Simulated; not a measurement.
Surface energy of the (0001) surface of rhombohedral Sb in its 1x1 cell, outermost plane spacing 2.14 Å in the ideal cut (one of several cuts of this face), worked from total energies, which count from the potentials' own zero.

Computed with PBE with D3(BJ) dispersion (plane waves to 420 eV, PAW).

Set-up: 8 atoms, 13.2 Å thick at the start; mesh 10x10x1; 0.1 eV smearing; dipole correction on; all atoms relaxed; symmetry of the start imposed; no spin, no spin-orbit, no U. The ideal cut splits Sb bilayers, but on relaxation the planes paired up anew, so the slab ended with whole bilayers at both faces. The relaxed energy is therefore that of a bilayer-terminated surface, not of split bilayers.

| quantity | value |
|---|---|
| slab, Sb8 | -51878.7559 eV |
| bulk cell, Sb2, on the slab's in-plane mesh | -12969.9067 eV |
| area of one face | 16.171 Å² |

Question: What surface energy follows, as the mean over the slab's two faces?

Answer: the slab holds N = 4 bulk cells, so E(slab) − N·E(bulk) = 0.871 eV. Divided by 2A = 32.34 Å² this is 26.9 meV/Å², and with 1 eV/Å² = 16.02 J/m², γ = 0.43 J/m².
